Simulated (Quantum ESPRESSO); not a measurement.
Quantum ESPRESSO 7.5 runs on several systems. Levels: (1) DFT, PBE, plane waves, SSSP 1.1.2 efficiency PBE; (2) DFT, PBE, plane waves, PseudoDojo 0.5 standard norm-conserving PBE (local tails restored to the Coulomb form). Common settings: task = scf, occupations = smearing, smearing = mv, degauss = 0.02 Ry, tprnfor = true, tstress = false, diagonalization = david (default), mixing_mode = plain (default), mixing_beta = 0.7 (default), mixing_ndim = 8 (default).

One run each, counts alone.

```csv
no.,system,kind,level,k_points,ecutwfc,ecutrho,conv_thr,-nk,cell edges (Å),k-points computed,bands,electrons,layout,SCF iterations
1,"hcp Mg, atoms displaced (Mg8), 8 atoms","metal, bulk",(1),4×4×4,45 Ry,360 Ry,8e-09 Ry,8,6.4×6.4×5.2,36,12,16,8 ranks,11
2,"W(110) slab of 8 layers, 1x1, atoms displaced (W8), unrelaxed, 8 atoms","metal, slab or sheet",(1),5×6×1,45 Ry,360 Ry,8e-09 Ry,8,"3.2×2.7×24.7, vacuum 9",28,67,112,8 ranks,33
3,"bcc W, atoms displaced, 4 atoms","metal, bulk",(1),3×6×6,45 Ry,360 Ry,4e-09 Ry,8,6.3×3.2×3.2,56,34,56,8 ranks,11
4,"Pt(111) slab of 3 layers, 1x1, atoms displaced, unrelaxed, 3 atoms","metal, slab or sheet",(2),6×6×1,84 Ry,336 Ry,3e-09 Ry,8,"2.8×2.8×20.5, vacuum 16",20,32,54,8 ranks,15
5,"hcp Ru, atoms displaced (Ru8), 8 atoms","metal, bulk",(1),3×3×3,45 Ry,360 Ry,8e-09 Ry,8,5.4×5.4×4.3,14,77,128,8 ranks,18
6,"W(110) slab of 3 layers, 1x1, unrelaxed, 3 atoms","metal, slab or sheet",(1),9×9×1,45 Ry,360 Ry,3e-09 Ry,4,"3.2×2.7×20.5, vacuum 16",25,25,42,8 ranks,12
7,"fcc Cu with 4 Al on Cu sites (Al4Cu4), unrelaxed at the host's lattice constant, 8 atoms","metal, bulk",(2),5×5×5,92 Ry,368 Ry,8e-09 Ry,4,5.1×5.1×5.1,10,53,88,8 ranks,11
8,"Al(100) slab of 5 layers, 2x2 (Al20), unrelaxed, 20 atoms","metal, slab or sheet",(2),3×3×1,40 Ry,160 Ry,2e-08 Ry,1,"5.7×5.7×20.1, vacuum 12",3,36,60,8 ranks,18
9,"fcc Al with 2 Cu on Al sites (Al6Cu2), unrelaxed at the host's lattice constant, 8 atoms","metal, bulk",(1),5×5×5,45 Ry,360 Ry,8e-09 Ry,8,5.7×5.7×5.7,39,34,56,8 ranks,28
10,"Al(111) slab of 6 layers, 1x1, atoms displaced (Al6), unrelaxed, 6 atoms","metal, slab or sheet",(1),10×10×1,45 Ry,360 Ry,6e-09 Ry,8,"2.9×2.9×20.7, vacuum 9",52,13,18,8 ranks,16
```

Changes, each made alone in every run:
A. mixing_mode: plain (default) → TF; mixing_beta: 0.7 (default) → 0.4
B. mixing_mode: plain (default) → local-TF; mixing_beta: 0.7 (default) → 0.2

Q: Predict, system by system, whether each change lowers, keeps or raises the SCF iterations (bar: a quarter, and three at the least).

A: 
- A helps for 5 and costs for 4, 6, 8; within the bar: 1, 2, 3, 7, 9, 10. Ratios by kind (metal, bulk: 0.67 to 1.2; metal, slab or sheet: 0.76 to 2.5).
- B helps for 2, 5, 9 and costs for 1, 6, 7, 8, 10; within the bar: 3, 4. Ratios by kind (metal, bulk: 0.54 to 1.8; metal, slab or sheet: 0.58 to 1.8).

```tsv
no.	before	A (ratio)	B (ratio)
1	11	9 (0.82)	20 (1.8)
2	33	25 (0.76)	19 (0.58)
3	11	12 (1.1)	12 (1.1)
4	15	38 (2.5)	16 (1.1)
5	18	12 (0.67)	12 (0.67)
6	12	25 (2.1)	21 (1.8)
7	11	13 (1.2)	17 (1.5)
8	18	26 (1.4)	24 (1.3)
9	28	26 (0.93)	15 (0.54)
10	16	20 (1.2)	22 (1.4)
```

Pairs with a ratio agree in their result (bars such as 1.0 meV/atom in energy, 10 meV/Å in forces (largest component)).
